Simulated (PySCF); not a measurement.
PySCF 2.14.0, PBE0/def2-svp: FC1=C[SiH2][Si@@]1(F)[SiH3], 13 atoms. The geometry is a generated start, not checked to be a minimum at this level.

```json
{
  "task": "energy and gradient",
  "method": "pbe0",
  "basis": "def2-svp",
  "mol.max_memory": "7000 MB",
  "mf.init_guess": "minao (default)",
  "mf.DIIS": "CDIIS (default)",
  "mf.diis_space": "8 (default)",
  "mf.conv_tol": "1e-09 (default)",
  "mf.grids.level": "3 (default)",
  "basis functions (reference run)": "140",
  "grid points (reference run)": "173152"
}
```

```xyz
13

F     -1.4696    -0.0342     2.3869
C     -1.2315    -0.0963     1.0582
C     -1.9894     0.3374     0.0137
Si    -0.9495    -0.1228    -1.5036
Si     0.2960    -0.8222     0.1707
F      0.3879    -2.4017     0.3874
Si     2.1690     0.3662     0.4693
H     -2.9640     0.8275     0.0311
H     -0.5122     1.0926    -2.2415
H     -1.6486    -1.1245    -2.3533
H      1.9354     1.8271     0.3093
H      2.7773     0.1560     1.8114
H      3.1991    -0.0053    -0.5398
```
Charge 0, spin multiplicity 1.

The reference run uses exact four-centre integrals. One run each, on a shared machine, so no times are given.

Settings tried, all else as in the reference:
- density fitting
- density fitting, auxbasis = def2-universal-jfit
- density fitting, auxbasis = autoaux
- density fitting of J alone, exact K

Problem. Which of these stay within 1.0 meV/atom in energy, 10 meV/Å in forces (largest component) of the reference run?

Solution. Within it: density fitting; density fitting, auxbasis = autoaux; density fitting of J alone, exact K. Outside: density fitting, auxbasis = def2-universal-jfit.

```
setting                                          energy against the reference  difference in forces (largest component)
-----------------------------------------------  ----------------------------  ----------------------------------------
density fitting                                                −0.19 meV/atom                                 1.7 meV/Å
density fitting, auxbasis = autoaux                            −0.21 meV/atom                                 3.2 meV/Å
density fitting of J alone, exact K                            −0.41 meV/atom                                 1.9 meV/Å
density fitting, auxbasis = def2-universal-jfit                +2600 meV/atom                                1300 meV/Å
```

Total energies are compared; such shifts often cancel in part in energy differences. def2-universal-jfit is made for Coulomb alone and misses functions that exchange needs. Also tried and not ranked: density fitting, auxbasis = def2-universal-jkfit (same energy as a listed run); COSX exchange (sgx_fit, pjs) with fitted J, mf.with_df.grids_level_i = 1, mf.with_df.grids_level_f = 1 (gradient came out as NaN); COSX exchange (sgx_fit, pjs) with fitted J, mf.with_df.grids_level_i = 1, mf.with_df.grids_level_f = 2 (default) (gradient came out as NaN); COSX exchange (sgx_fit, pjs) with fitted J, mf.with_df.grids_level_i = 1, mf.with_df.grids_level_f = 3 (gradient came out as NaN); COSX exchange (sgx_fit, pjs) with fitted J, mf.with_df.grids_level_i = 1, mf.with_df.grids_level_f = 4 (gradient came out as NaN). The tolerance is a choice made for this comparison.
